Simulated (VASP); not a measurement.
BAs: band gap against strain

BAs (zinc blende, F-43m, 13.332 Å³/atom and stress up to 0.01 GPa in the relaxed cell, cube axes along x, y and z) under a strain ε along a cube axis (axis z), the other axes held. LDA in VASP (plane waves, PAW), 600 eV, 12×12×12 Γ-centred mesh, Gaussian smearing 0.05 eV; ions are relaxed, or left where forces stay under 0.02 eV/Å, within the symmetry of each cell. Gaps are the smallest on the run's k-mesh, which can miss an edge that lies off it, without spin-orbit coupling; in all rows the valence edge lies at Γ and the conduction edge at about 1.1 Å⁻¹ from Γ.

Here s stands for strain and Eg for gap.

```csv
strain (%),gap (eV)
-3.00,?
-1.50,0.86
-1.00,0.95
-0.50,1.03
0.00,1.11
```

Problem. Using a straight line, estimate the missing Eg at s = -3.00 from the other rows, showing the fit.

Solution. Means: s -0.75000, Eg 0.988. About the means, the sum of products is 0.20750 and the sum of squares of s is 1.2500; the slope is their ratio. Least squares gives Eg = 1.112 + 0.1660·s. Residuals (row less fit): -0.003, 0.004, 0.001, -0.002; standard error 0.004 (degrees of freedom: 2). Over these rows the gap moves by 16.6 ± 0.3 eV per unit strain. At the withheld row, Eg = 1.112 + 0.1660 × (-3.0) = 0.614 eV. The calculation gives 0.61 eV, which the fit meets to the printed digits. The row lies outside the fitted rows, so this is an extrapolation. The scatter of the fitted rows lies at the last printed digit.

Spin-orbit coupling is left out, which can shift this property for BAs. Rows are the converged runs of the series near zero and its far end; series whose fitted rows scatter by over a few per cent of the range, as at a crossing or softening among them, aren't shown in this form, nor equations of state whose B0' disagrees with the runs' pressures. Most that stay on the fit to the last digits aren't either.
